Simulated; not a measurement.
Consider the energy of the reaction as written. Reaction: cell B → cell A. Negative: the products are lower in energy.

Cell A: a periodic cell of C (diamond, Fd-3m) with six twin planes parallel to (111), where the stacking order reverses, composition C48, 5.5 Å² in cross-section and 49.6 Å long, its in-plane vectors held at the host's; spin state with PBE: run without spin, k-point mesh 10×10×1.
```yaml
crystal:
  lattice:
    - [2.52548, 0.00000, 0.00000]
    - [-1.26274, 2.18713, 0.00000]
    - [0.00000, 0.00000, 49.64912]
  atoms:
    - { symbol: C, position: [0.00000, 0.00000, 0.00029] }
    - { symbol: C, position: [0.33333, 0.66667, 0.01067] }
    - { symbol: C, position: [0.33333, 0.66667, 0.04182] }
    - { symbol: C, position: [0.66667, 0.33333, 0.05220] }
    - { symbol: C, position: [0.66667, 0.33333, 0.08334] }
    - { symbol: C, position: [0.00000, 0.00000, 0.09373] }
    - { symbol: C, position: [0.00000, 0.00000, 0.12485] }
    - { symbol: C, position: [0.33333, 0.66667, 0.13530] }
    - { symbol: C, position: [0.33333, 0.66667, 0.16692] }
    - { symbol: C, position: [0.00000, 0.00000, 0.17737] }
    - { symbol: C, position: [0.00000, 0.00000, 0.20848] }
    - { symbol: C, position: [0.66667, 0.33333, 0.21887] }
    - { symbol: C, position: [0.66667, 0.33333, 0.25001] }
    - { symbol: C, position: [0.33333, 0.66667, 0.26040] }
    - { symbol: C, position: [0.33333, 0.66667, 0.29152] }
    - { symbol: C, position: [0.00000, 0.00000, 0.30197] }
    - { symbol: C, position: [0.00000, 0.00000, 0.33359] }
    - { symbol: C, position: [0.33333, 0.66667, 0.34403] }
    - { symbol: C, position: [0.33333, 0.66667, 0.37515] }
    - { symbol: C, position: [0.66667, 0.33333, 0.38554] }
    - { symbol: C, position: [0.66667, 0.33333, 0.41668] }
    - { symbol: C, position: [0.00000, 0.00000, 0.42707] }
    - { symbol: C, position: [0.00000, 0.00000, 0.45822] }
    - { symbol: C, position: [0.33333, 0.66667, 0.46860] }
    - { symbol: C, position: [0.33333, 0.66667, 0.49975] }
    - { symbol: C, position: [0.66667, 0.33333, 0.51013] }
    - { symbol: C, position: [0.66667, 0.33333, 0.54127] }
    - { symbol: C, position: [0.00000, 0.00000, 0.55166] }
    - { symbol: C, position: [0.00000, 0.00000, 0.58280] }
    - { symbol: C, position: [0.33333, 0.66667, 0.59319] }
    - { symbol: C, position: [0.33333, 0.66667, 0.62430] }
    - { symbol: C, position: [0.66667, 0.33333, 0.63475] }
    - { symbol: C, position: [0.66667, 0.33333, 0.66637] }
    - { symbol: C, position: [0.33333, 0.66667, 0.67682] }
    - { symbol: C, position: [0.33333, 0.66667, 0.70791] }
    - { symbol: C, position: [0.00000, 0.00000, 0.71837] }
    - { symbol: C, position: [0.00000, 0.00000, 0.74995] }
    - { symbol: C, position: [0.33333, 0.66667, 0.76048] }
    - { symbol: C, position: [0.33333, 0.66667, 0.79205] }
    - { symbol: C, position: [0.00000, 0.00000, 0.80252] }
    - { symbol: C, position: [0.00000, 0.00000, 0.83362] }
    - { symbol: C, position: [0.66667, 0.33333, 0.84402] }
    - { symbol: C, position: [0.66667, 0.33333, 0.87513] }
    - { symbol: C, position: [0.33333, 0.66667, 0.88558] }
    - { symbol: C, position: [0.33333, 0.66667, 0.91719] }
    - { symbol: C, position: [0.66667, 0.33333, 0.92764] }
    - { symbol: C, position: [0.66667, 0.33333, 0.95876] }
    - { symbol: C, position: [0.00000, 0.00000, 0.96915] }
```

Cell B: a cell of perfect, unstrained diamond (Fd-3m), composition C48, 3.50 g/cm³, with a, b and their angle held at the host's; spin state with PBE: run without spin, k-point mesh 10×10×1.
```
CELL_PARAMETERS angstrom
      2.52548     0.00000     0.00000
     -1.26274     2.18713     0.00000
      0.00000     0.00000    49.48910
ATOMIC_POSITIONS crystal
  C  0.00000 0.00000 0.00000
  C  0.33333 0.66667 0.01042
  C  0.33333 0.66667 0.04167
  C  0.66667 0.33333 0.05208
  C  0.66667 0.33333 0.08333
  C  0.00000 0.00000 0.09375
  C  0.00000 0.00000 0.12500
  C  0.33333 0.66667 0.13542
  C  0.33333 0.66667 0.16667
  C  0.66667 0.33333 0.17708
  C  0.66667 0.33333 0.20833
  C  0.00000 0.00000 0.21875
  C  0.00000 0.00000 0.25000
  C  0.33333 0.66667 0.26042
  C  0.33333 0.66667 0.29167
  C  0.66667 0.33333 0.30208
  C  0.66667 0.33333 0.33333
  C  0.00000 0.00000 0.34375
  C  0.00000 0.00000 0.37500
  C  0.33333 0.66667 0.38542
  C  0.33333 0.66667 0.41667
  C  0.66667 0.33333 0.42708
  C  0.66667 0.33333 0.45833
  C  0.00000 0.00000 0.46875
  C  0.00000 0.00000 0.50000
  C  0.33333 0.66667 0.51042
  C  0.33333 0.66667 0.54167
  C  0.66667 0.33333 0.55208
  C  0.66667 0.33333 0.58333
  C  0.00000 0.00000 0.59375
  C  0.00000 0.00000 0.62500
  C  0.33333 0.66667 0.63542
  C  0.33333 0.66667 0.66667
  C  0.66667 0.33333 0.67708
  C  0.66667 0.33333 0.70833
  C  0.00000 0.00000 0.71875
  C  0.00000 0.00000 0.75000
  C  0.33333 0.66667 0.76042
  C  0.33333 0.66667 0.79167
  C  0.66667 0.33333 0.80208
  C  0.66667 0.33333 0.83333
  C  0.00000 0.00000 0.84375
  C  0.00000 0.00000 0.87500
  C  0.33333 0.66667 0.88542
  C  0.33333 0.66667 0.91667
  C  0.66667 0.33333 0.92708
  C  0.66667 0.33333 0.95833
  C  0.00000 0.00000 0.96875
```

Computed with an electronic-structure code (plane waves, PAW), its PAW set soft_1, cutoff 420 eV, 500 eV for r2SCAN. The structures are at rest with PBE, within the held lattices; other levels are single points on them. HSE06 runs on coarser k-point meshes, mended by the PBE difference between the two meshes. Neutral cells; Fermi-Dirac smearing of at most 0.05 eV in the solids, energies taken to zero width. The lattices are those relaxed with PBE or held as stated, so at other levels the solids can be strained, which adds to the spread. Larger cells are relaxed from a start prepared with the learned potential CHGNet, on a coarser mesh till forces fall under 0.03 eV/Å, which some starts already meet. A dispersion term (D3(BJ), or D4 for r2SCAN) was computed beside these levels and is taken off wherever the name lacks it. Static lattices, no vibrational contributions. The structures are the rest points that the relaxations reached, not proven lowest. No correction for cell size. Cell A has symmetry P3m1 and got no random move, so less symmetric positions, which may lie lower, weren't tried. Cell B has symmetry Fd-3m and got no random move, so less symmetric positions, which may lie lower, weren't tried.

Task: What is the computed value (PBE)?

Result: 0.23 eV, for cell B → cell A.

Task: What do the other levels give, and how wide is the spread?

Result: 
```json
[
 {"Level": "r2SCAN", "value (eV)": "0.29", "less PBE": "0.06"},
 {"Level": "HSE06", "value (eV)": "0.31", "less PBE": "0.08"}
]
```

The levels span 0.08 eV, from PBE (0.23) to HSE06 (0.31).

The program is an electronic-structure code.
